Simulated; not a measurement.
**Competing hops of interstitial Sr in monoclinic HfO2, charge state +2**

Defect migration in monoclinic HfO2: interstitial Sr, charge state +2. Level of theory: PBE, PAW (plane waves to 420 eV).

96-site cell at the relaxed PBE lattice, the Γ point alone, smearing 0.01 eV, spin-restricted, no finite-size correction. Energies are static. Spin-orbit coupling is left out. The charge state is imposed; whether it is stable for some Fermi level was not computed. Sites that were not tried may lie lower.

Barriers: single points on a 2×2×2 k-point mesh shifted by half a step at the bands' geometries.

```
Route                                       Start site over the lowest site run (eV)  Hop (Å)  Forward barrier (eV)  Backward barrier (eV)                                                                       Neighbours at the start                                              Neighbours at the saddle                        Saddle order  Forward, on the band's own sampling (eV)
------------------------------------------  ----------------------------------------  -------  --------------------  ---------------------  --------------------------------------------------------------------------------------------  --------------------------------------------------------------------  ----------------------------------  ----------------------------------------
Sr moves alone to another site                                                  0.00     1.31                  0.37                   0.37  Hf at 2.65, Hf at 2.87; 2 O at 2.21, O at 2.30, O at 2.33, O at 2.35, O at 2.60, O at 2.69 Å                 2 Hf at 2.72; 2 O at 2.24, 2 O at 2.25, 2 O at 2.60 Å  not checked, on a symmetry element                                      0.37
a concerted move, in which Sr travels most                                      0.00     3.49                  3.56                   3.56  Hf at 2.65, Hf at 2.87; 2 O at 2.21, O at 2.30, O at 2.33, O at 2.35, O at 2.60, O at 2.69 Å  Hf at 2.58, Hf at 2.66; O at 2.10, O at 2.17, O at 2.25, O at 2.31 Å                         not checked                                      3.55
```

Paths come from climbing-image nudged elastic band runs. Of the routes that converged and passed our checks, the lowest saddle point lies 0.37 eV above the lowest of the sites run (Sr moves alone to another site); other sites, such as split forms, and other routes may lie lower. This hop only links a pair of equivalent sites, so by itself it moves Sr back and forth and gives no long-range diffusion. Of the two hops here, only the concerted one, at 3.56 eV, leaves the pair. A band can be held on a symmetry element, so unchecked saddle points there may be too high.

The whole set of runs took very roughly 3 core-hours.
